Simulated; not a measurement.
L1₂ (Cu3Au-type) Pt3Co, treated with PBEsol-D3(BJ) (plane waves, PAW).

Numerical settings: plane-wave cutoff 520 eV, 14×14×14 k mesh, Fermi–Dirac smearing 0.05 eV, spin-polarised with parallel moments, scalar-relativistic PAW data made under PBE.

Cell (relaxed at this level):

```
CoPt3
1.0
    3.79497     0.00000     0.00000
    0.00000     3.79497     0.00000
    0.00000     0.00000     3.79497
Co Pt
1 3
Direct
  0.00000   0.00000   0.00000
  0.00000   0.50000   0.50000
  0.50000   0.00000   0.50000
  0.50000   0.50000   0.00000
```
Starting moments (μB, in the order of the record's atoms Co Pt Pt Pt): 2.0 0.0 0.0 0.0.

### Question
Predict the bulk modulus B0, magnetic moment (largest site, within a sphere) and pressure derivative B′ of the bulk modulus.

### Answer

bulk modulus B0: 290 GPa
magnetic moment (largest site, within a sphere): 1.86 μB
pressure derivative B′ of the bulk modulus: 5.2

The run finds no gap.

Moments are spin moments.

Spin–orbit coupling is not included.

The computed numbers hold no vibrational or temperature effects.

The program is an electronic-structure code.
